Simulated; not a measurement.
The parent structure is an 18-atom supercell of HfO2 in the fluorite structure (space group Fm-3m, No. 225; a = 5.0976 Å) at its relaxed geometry.

(Cell as relaxed with PBE.)

Levels (PAW): PBE (420 eV, without spin-orbit coupling); r2SCAN (500 eV, no spin-orbit coupling).

Each level relaxes its own structure.

The change: a neutral Li interstitial (started 1.78 Å from the nearest host atom), atoms relaxed at fixed cell, starting from a slightly rattled geometry.

```
quantity                                             PBE                      r2SCAN
----------------------------  --------------------------  --------------------------
final site of the added atom  8 O at 2.14–2.18 Å (cubic)  8 O at 2.12–2.16 Å (cubic)
pressure                                         6.3 GPa                     6.6 GPa
total moment of the cell                          0.0 μB                      0.0 μB
```

Both levels put the added Li in the same kind of site, a cube of eight O, with slightly shorter Li–O distances in r2SCAN's smaller cell; PBE's pressure lies 0.37 GPa below r2SCAN's; the two agree on the total moment of the cell. Neither level is exact; r2SCAN is the comparison here, not a measurement.

The cell is small, so the values are those of an ordered compound at a high defect concentration; dilute-limit values will differ. The mesh was chosen for an insulator and is coarse for the gapless case. Starting moments died away, wholly or in part, for Li interstitial (started 1.78 Å from the nearest host atom) and Li interstitial (started 1.76 Å from the nearest host atom); another magnetic solution may exist. This is not the structure that HfO2 has at room temperature and ambient pressure.
